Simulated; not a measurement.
## Worked sum: reaction energy

We look at the reaction energy. Reaction: 1/2 Ni (fcc) + NaCl (rock salt) → Na (bcc) + 1/2 NiCl2 (R-3m). Negative: the products are lower in energy.

NiCl2 (R-3m), 3 atoms in the cell; spin state with PBE: net moment 2.0 μB a cell. Conventional cell: a = 3.4535 Å, b = 3.4535 Å, c = 17.1649 Å, α = 90.00°, β = 90.00°, γ = 120.00°.

NaCl (rock salt, Fm-3m), 2 atoms in the cell. Conventional cell: a = 5.581 Å, b = 5.581 Å, c = 5.581 Å, α = 90.00°, β = 90.00°, γ = 90.00°.

Ni (fcc, Fm-3m), 1 atom in the cell; spin state with PBE: net moment 0.6 μB a cell.

Method: PAW, neutral cells at 0 K with nuclei at rest, on structures from PBE+D3(BJ). The program runs with its default PAW set. Other levels take these structures, unless marked own geometry. The lattices are those relaxed with PBE+D3(BJ), so at other levels the solids can be strained, which adds to the spread. A dispersion term (D3(BJ), or D4 for r2SCAN) was computed beside these levels and is taken off wherever the name lacks it. No Hubbard U is applied. Spin states are those reached from the starting moments, not proven ground states. Where moments are parallel, another order may lie lower.

Total energies of the cells in eV, at zero smearing width. They compare only within one column; the weights balance every element.

```json
[
 {"cell": "Na (bcc)", "atoms": "1", "weight": "+2", "r2SCAN": "-1488.60513", "r2SCAN+D4 (own geometry)": "-1488.61925"},
 {"cell": "NiCl2 (R-3m)", "atoms": "3", "weight": "+1", "r2SCAN": "-8015.53348", "r2SCAN+D4 (own geometry)": "-8015.82843"},
 {"cell": "Ni (fcc)", "atoms": "1", "weight": "−1", "r2SCAN": "-5845.29012", "r2SCAN+D4 (own geometry)": "-5845.45175"},
 {"cell": "NaCl (rock salt)", "atoms": "2", "weight": "−2", "r2SCAN": "-2576.32679", "r2SCAN+D4 (own geometry)": "-2576.40820"}
]
```

r2SCAN: 2 × (-1488.60513) + (-8015.53348) − (-5845.29012) − 2 × (-2576.32679) = 5.200 eV; dividing by 2 gives 2.60 eV.

r2SCAN+D4 (own geometry): 2 × (-1488.61925) + (-8015.82843) − (-5845.45175) − 2 × (-2576.40820) = 5.201 eV; dividing by 2 gives 2.60 eV.

What follows from the r2SCAN value: Per mole of the reaction as written, 2.600 eV × 96.485 = 250.9 kJ.
